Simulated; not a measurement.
A 244-atom cell of O interstitial in alpha quartz, charge 0, off equilibrium (a step of a relaxation). All values below come from PBE, PAW (plane waves to 420 eV). Γ-point k-points, no spin polarisation. The relaxation began from the geometry relaxed at the charge before, with small random moves. Other starts of this defect can end lower.

```
244
Lattice="15.063 0.000 0.000 -7.532 13.045 0.000 0.000 0.000 16.529" Properties=species:S:1:pos:R:3 pbc="T T T"
Si    -1.124     2.069     1.850
Si     2.767     0.325     3.892
Si     1.325     2.238    -0.050
O     -1.035     3.252     2.966
O      0.329     1.814     1.163
O      1.559     1.258     4.462
O      0.798     3.762     4.845
O      3.484     0.880     2.461
O      2.820     2.538     0.511
Si    -1.355     2.068     7.357
Si     2.304    -0.081     9.275
Si     1.231     2.395     5.559
O     -1.110     3.204     8.500
O     -0.027     1.842     6.468
O      1.338     1.004    10.015
O      0.836     3.607    10.279
O      3.196     0.678     8.149
O      2.471     2.699     6.558
Si    -1.261     2.112    12.843
Si     2.403    -0.025    14.675
Si     1.286     2.252    11.053
O     -1.169     3.291    13.970
O      0.212     1.870    12.217
O      1.389     1.043    15.377
O      0.792     3.600    15.768
O      3.331     0.706    13.555
O      2.732     2.546    11.728
Si    -3.684     6.405     1.832
Si    -0.120     4.401     3.650
Si    -1.179     6.637     0.016
O     -3.583     7.549     2.982
O     -2.215     6.141     1.167
O     -1.109     5.496     4.326
O     -1.689     8.020     4.813
O      0.833     5.081     2.521
O      0.272     6.937     0.688
Si    -3.754     6.404     7.327
Si    -0.143     4.313     9.183
Si    -1.239     6.622     5.497
O     -3.573     7.576     8.445
O     -2.319     6.120     6.604
O     -1.085     5.410     9.927
O     -1.716     7.953    10.339
O      0.777     5.034     8.061
O      0.196     6.874     6.224
Si    -3.708     6.398    12.854
Si    -0.151     4.347    14.675
Si    -1.195     6.586    11.038
O     -3.599     7.573    13.976
O     -2.247     6.123    12.192
O     -1.051     5.476    15.406
O     -1.704     7.999    15.832
O      0.814     5.025    13.543
O      0.258     6.881    11.719
Si    -6.067    11.041     1.978
Si    -2.647     8.683     3.679
Si    -3.679    10.981    -0.010
O     -5.753    12.281     2.949
O     -4.752    10.565     1.126
O     -3.616     9.757     4.418
O     -4.230    12.280     4.974
O     -1.726     9.365     2.521
O     -2.215    11.228     0.655
Si    -6.241    10.721     7.376
Si    -2.607     8.655     9.173
Si    -3.722    10.902     5.561
O     -6.145    11.812     8.585
O     -4.784    10.415     6.726
O     -3.548     9.799     9.854
O     -4.222    12.315    10.376
O     -1.588     9.318     8.090
O     -2.267    11.119     6.266
Si    -6.184    10.718    12.835
Si    -2.638     8.684    14.688
Si    -3.691    10.922    11.025
O     -6.045    11.895    13.951
O     -4.747    10.403    12.149
O     -3.586     9.808    15.388
O     -4.141    12.364    15.782
O     -1.672     9.355    13.564
O     -2.251    11.202    11.728
Si     3.901     2.242     1.712
Si     7.511    -0.017     3.604
Si     6.452     2.323    -0.093
O      3.931     3.589     2.612
O      5.354     1.965     1.037
O      6.532     1.078     4.254
O      5.658     3.635     4.731
O      8.438     0.655     2.456
O      7.909     2.533     0.599
Si     3.630     2.081     7.463
Si     7.390    -0.020     9.194
Si     5.885     2.095     5.298
O      3.931     3.165     8.664
O      4.997     1.751     6.707
O      6.425     1.070     9.926
O      5.931     3.661    10.332
O      8.287     0.701     8.062
O      7.330     2.397     6.219
Si     3.813     2.084    12.856
Si     7.450    -0.039    14.690
Si     6.348     2.258    11.041
O      3.962     3.257    13.984
O      5.255     1.822    12.159
O      6.510     1.116    15.344
O      6.001     3.690    15.693
O      8.432     0.614    13.567
O      7.784     2.486    11.759
Si     1.339     6.456     1.822
Si     4.853     4.467     3.598
Si     3.873     6.631    -0.002
O      1.478     7.613     2.957
O      2.780     6.194     1.124
O      3.878     5.514     4.367
O      3.326     8.052     4.853
O      5.954     5.290     2.725
O      5.308     6.910     0.695
Si     1.268     6.420     7.355
Si     4.929     4.317     9.232
Si     3.776     6.646     5.529
O      1.386     7.581     8.488
O      2.715     6.174     6.667
O      4.021     5.457     9.945
O      3.311     7.992    10.300
O      5.793     4.976     8.024
O      5.233     6.872     6.223
Si     1.322     6.408    12.858
Si     4.939     4.368    14.654
Si     3.839     6.644    11.037
O      1.448     7.565    13.992
O      2.774     6.156    12.169
O      3.995     5.430    15.430
O      3.395     7.990    15.782
O      5.807     5.100    13.498
O      5.263     7.008    11.746
Si    -1.170    10.713     1.803
Si     2.414     8.724     3.689
Si     1.335    10.933     0.008
O     -0.972    11.872     2.922
O      0.258    10.386     1.099
O      1.424     9.815     4.371
O      0.883    12.354     4.766
O      3.392     9.422     2.584
O      2.762    11.231     0.737
Si    -1.167    10.721     7.383
Si     2.370     8.681     9.171
Si     1.333    10.983     5.509
O     -1.082    11.875     8.529
O      0.280    10.524     6.657
O      1.462     9.828     9.879
O      0.835    12.358    10.320
O      3.318     9.340     8.015
O      2.787    11.228     6.193
Si    -1.179    10.738    12.858
Si     2.422     8.676    14.668
Si     1.333    10.980    11.020
O     -1.045    11.904    13.982
O      0.261    10.470    12.147
O      1.496     9.807    15.372
O      0.824    12.319    15.857
O      3.354     9.355    13.523
O      2.768    11.251    11.738
Si     8.906     2.066     1.803
Si    12.454     0.046     3.699
Si    11.435     2.259     0.016
O      8.939     3.237     2.937
O     10.391     1.843     1.189
O     11.494     1.173     4.356
O     10.832     3.711     4.770
O     13.432     0.701     2.568
O     12.894     2.524     0.681
Si     8.529     2.079     7.205
Si    12.428    -0.073     9.193
Si    11.178     2.292     5.493
O      8.823     3.281     8.302
O      9.933     1.804     6.399
O     11.476     1.011     9.936
O     10.755     3.526    10.191
O     13.342     0.647     8.059
O     12.483     2.567     6.416
Si     8.868     2.021    12.877
Si    12.467    -0.023    14.709
Si    11.323     2.235    10.981
O      8.994     3.182    14.014
O     10.311     1.786    12.169
O     11.503     1.049    15.457
O     10.951     3.616    15.798
O     13.321     0.726    13.538
O     12.770     2.571    11.669
Si     6.417     6.556     1.830
Si     9.878     4.367     3.630
Si     8.909     6.591    -0.013
O      6.608     7.859     2.772
O      7.828     6.167     1.125
O      8.938     5.504     4.314
O      8.304     8.023     4.826
O     10.840     5.025     2.491
O     10.358     6.889     0.667
Si     6.301     6.355     7.337
Si     9.809     4.293     9.097
Si     8.797     6.633     5.487
O      6.440     7.489     8.504
O      7.740     6.117     6.612
O      8.908     5.379     9.909
O      8.411     7.958    10.255
O     10.800     5.042     8.046
O     10.237     6.891     6.203
Si     6.328     6.501    12.867
Si     9.963     4.299    14.698
Si     8.849     6.583    11.004
O      6.445     7.626    14.040
O      7.776     6.224    12.172
O      9.017     5.394    15.428
O      8.446     7.963    15.783
O     10.868     5.009    13.553
O     10.307     6.830    11.692
Si     3.858    10.797     1.861
Si     7.485     8.861     3.691
Si     6.446    11.041     0.086
O      3.973    11.976     2.977
O      5.295    10.566     1.139
O      6.439     9.872     4.420
O      5.824    12.402     4.865
O      8.538     9.698     2.790
O      7.809    11.397     0.887
Si     3.820    10.735     7.351
Si     7.391     8.620     9.166
Si     6.340    11.025     5.559
O      3.915    11.874     8.512
O      5.291    10.518     6.697
O      6.454     9.717     9.913
O      5.885    12.284    10.280
O      8.273     9.320     7.993
O      7.790    11.280     6.247
Si     3.843    10.754    12.857
Si     7.462     8.704    14.732
Si     6.360    10.914    11.016
O      3.994    11.880    14.024
O      5.288    10.494    12.160
O      6.630     9.839    15.528
O      5.952    12.368    15.798
O      8.361     9.355    13.544
O      7.812    11.194    11.701
O      4.151     1.478     4.568
```

### Question
Which atoms (counted from 1) feel the largest forces, and how much energy is released by the end of this relaxation?

### Answer

| atom | Fx | Fy | Fz | size (eV/Å) |
|---|---|---|---|---|
| O95 | 1.36 | -0.23 | -1.82 | 2.28 |
| Si91 | -0.78 | 0.35 | 2.07 | 2.24 |
| Si82 | 0.19 | 1.20 | -1.62 | 2.03 |
| Si66 | 0.13 | -1.22 | 1.33 | 1.81 |
| Si93 | -0.51 | 1.35 | 1.06 | 1.79 |
| Si172 | 1.35 | -0.23 | 1.02 | 1.71 |
Relaxation lowers the energy by 3.17 eV.
